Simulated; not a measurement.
Here is the system:

```yaml
crystal:
  lattice:
    - [0.02343, 2.72478, 2.72478]
    - [2.72478, 0.02343, 2.72478]
    - [2.74822, 2.74822, 0.00000]
  atoms:
    - { symbol: Mg, position: [0.00000, 0.00000, 0.00000] }
    - { symbol: Se, position: [0.50000, 0.50000, 0.50000] }
```

No spin polarisation.

Computed with PBEsol (PAW, spin-orbit coupling left out). k-mesh 10×10×10 (Γ-centred); smearing 0.05 eV (Fermi–Dirac).

### Question
Estimate the valence-band top at Γ (three highest levels, from the VBM).

### Answer
0.00, -0.09, -0.17 eV.

### Question
Estimate the stress (xx, yy, zz, yz, xz, xy; compression positive).

### Answer
(0.02, 0.02, -0.01, 0.00, 0.00, -0.74) GPa.

The levels and masses belong to the bands next to the band gap. The cells carry an imposed strain or load. No phonon test of stability was made. The cell was made from MgSe in the rock salt structure (space group Fm-3m, No. 225) by this change: tensor shear ε_xy = +0.86 %.
